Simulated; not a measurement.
```
CELL_PARAMETERS angstrom
      4.69446     0.00000     0.00000
     -2.34723     4.06574     0.00003
      0.00000     2.71069    30.82077
ATOMIC_POSITIONS crystal
  Sn 0.99994 0.99989 0.00014
  Sn 0.96864 0.93728 0.09406
  Sn 0.62489 0.24978 0.12534
  Sn 0.59381 0.18762 0.21855
  Sn 0.25006 0.50012 0.24984
  Sn 0.21876 0.43752 0.34374
  Sn 0.54166 0.08331 0.37501
  Sn 0.51036 0.02072 0.46891
  Sn 0.16660 0.33321 0.50020
  Sn 0.13552 0.27105 0.59341
  Sn 0.79177 0.58355 0.62469
  Sn 0.76047 0.52094 0.71861
  Sn 0.08336 0.16672 0.74991
  Sn 0.05209 0.10419 0.84371
  Sn 0.70832 0.41665 0.87504
  Sn 0.67706 0.35412 0.96884
```

These are PBE (plane waves to 420 eV, PAW) values and carry that method's errors. Spin–orbit coupling is left out. Its k-point mesh 12×12×2, Fermi–Dirac width 0.01 eV.

Q: Which polytype is this, and how does it compare with the cubic form?

A: Sn 24R (hchhchhh), stacking ACBCBABABACACBCBCBABACAC, hexagonality 75 %, space group R-3m (a stacking that need not occur in nature); +12.3 meV/atom against 3C, layer spacing over a = 0.8207 (ideal 0.8165).
